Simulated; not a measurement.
Nb₂Sn₂O₇ (Fd-3m), PBEsol, rigid bands. Band gap 0.94 eV, N_c = 5.22e19 cm⁻³ and N_v = 7.81e20 cm⁻³ at 300 K, conductivity masses of 1.12 mₑ (electrons) and 3.87 mₑ (holes). Take k_BT = 0.02585 eV.

Find the intrinsic carrier density and the intrinsic Fermi level.

n_i = √(N_c N_v) exp(−E_g/2k_BT) = 2.02e20 × exp(−18.18) = 2.6e12 cm⁻³. The level lies (k_BT/2) ln(N_v/N_c) = 35 meV from mid-gap (positive towards the conduction band). Each 0.1 eV added to the gap lowers n_i by a factor of 6.9.

What thermal injection velocity √(2k_BT/πm) limits a ballistic channel?

5.08e6 cm/s for electrons and 2.73e6 cm/s for holes, a ratio of √(m_h/m_e) = 1.86, for dilute carriers.

A film of it is 8 nm thick. Estimate the confinement energies in an infinite well.

ħ²π²/(2m t²) = 0.376 eV·nm²/(m/mₑ × t²) gives 5.25 meV for electrons and 1.52 meV for holes, so the gap would widen to about 0.95 eV. Finite barriers and nonparabolic bands lower this, and with several valleys or bands the heaviest mass along the normal sets the lowest level, not this average.

Rigid bands with the computed gap; masses take one relaxation time for all states. Spin-orbit coupling is left out; where it splits the top of the valence band, N_v and the p-type Seebeck coefficient come out somewhat high without it.

Computed structure with no diffraction record at hand here (it may be known, metastable or hypothetical): Nb2Sn2O7 (Fd-3m).
